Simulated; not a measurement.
Here is the system:

End structure of the (11-20) surface of Bi2Se3 in its 1x1 cell (cut with top plane 2 Bi + 3 Se, bottom plane 2 Bi + 3 Se), outermost plane spacing 2.07 Å in the ideal cut:

```
CELL_PARAMETERS angstrom
      7.17831     0.00000     0.00000
      2.39277     9.48045     0.00000
      0.00000     0.00000    28.50000
ATOMIC_POSITIONS crystal
  Bi 0.07645 0.20508 0.28661
  Bi 0.92355 0.79492 0.28661
  Se 0.50000 0.00000 0.28262
  Se 0.71004 0.35332 0.27987
  Se 0.28996 0.64668 0.27987
  Bi 0.58503 0.19490 0.34847
  Bi 0.41497 0.80510 0.34847
  Se 0.00000 0.00000 0.34961
  Se 0.19904 0.36733 0.35365
  Se 0.80096 0.63267 0.35365
  Bi 0.09811 0.20771 0.42987
  Bi 0.90189 0.79229 0.42987
  Se 0.50000 0.00000 0.42722
  Se 0.71351 0.36393 0.42725
  Se 0.28649 0.63607 0.42725
  Bi 0.60197 0.20392 0.50000
  Bi 0.39803 0.79608 0.50000
  Se 0.00000 0.00000 0.50000
  Se 0.20991 0.37482 0.50000
  Se 0.79009 0.62518 0.50000
  Bi 0.09811 0.20771 0.57013
  Bi 0.90189 0.79229 0.57013
  Se 0.50000 0.00000 0.57279
  Se 0.71351 0.36393 0.57275
  Se 0.28649 0.63607 0.57275
  Bi 0.58503 0.19490 0.65153
  Bi 0.41497 0.80510 0.65153
  Se 0.00000 0.00000 0.65039
  Se 0.19904 0.36734 0.64635
  Se 0.80096 0.63266 0.64635
  Bi 0.07645 0.20508 0.71339
  Bi 0.92355 0.79492 0.71339
  Se 0.50000 0.00000 0.71738
  Se 0.71005 0.35332 0.72013
  Se 0.28995 0.64668 0.72013
```

Model: 35-atom slab, Bi14Se21, 12.4 Å thick at the start, 4x3x1 mesh, Fermi-Dirac 0.025 eV, dipole correction, all atoms relaxed; start symmetry kept, larger cells not searched; no spin, no spin-orbit, no U.

Task: Give the surface energy (mean of both faces) at the level PBE with D3(BJ) dispersion.

Result: 0.69 J/m^2

Task: Estimate the highest filled level below the top vacuum level that PBE with D3(BJ) dispersion returns for this input.

Result: 4.93 eV

Task: Predict the gap of the slab on its k-mesh from PBE with D3(BJ) dispersion.

Result: 0.55 eV

Task: What is the computed electron affinity (the ionisation potential less the bulk band gap) (PBE with D3(BJ) dispersion)?

Result: 4.68 eV
